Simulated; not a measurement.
Band offsets of MgSe less BeTe at a (001) junction, both in the zinc blende type (MgSe held in this type, which need not be the stable form) on the lattice of BeTe, plain interfaces, from a 6/6 superlattice relaxed at PBE. Every level ran on that geometry; hybrids on coarser meshes.

Methods: PBE (plane waves to 420 eV, PAW); HSE06 (plane waves to 420 eV, PAW). Geometries and values that name no level are of the first. No spin–orbit coupling; with elements this heavy it can move edges by tenths of an eV. Its k-point mesh 6×6×1, Fermi–Dirac width 0.01 eV. HSE06 ran on meshes of its own (5×5×4, 5×5×3, 4×4×1); its edges and gaps are taken over the mesh and over extra points off it, mostly where PBE has its edges.

```
level                     valence offset (eV)  conduction offset (eV)  alignment
------------------------  -------------------  ----------------------  ---------
PBE                                     -1.34                       –          –
HSE06 edges, PBE line-up                    …                       …          …
HSE06                                       …                       …          –
```

**Question.** Some entries are withheld; supply them.

**Answer.** 
- HSE06 edges, PBE line-up, valence offset (eV): -1.54
- HSE06 edges, PBE line-up, conduction offset (eV): -0.77
- HSE06 edges, PBE line-up, alignment: type II
- HSE06, valence offset (eV): -1.57
- HSE06, conduction offset (eV): -0.80

Against the last row, PBE's valence offset differs by +0.23 eV (PBE less that row).
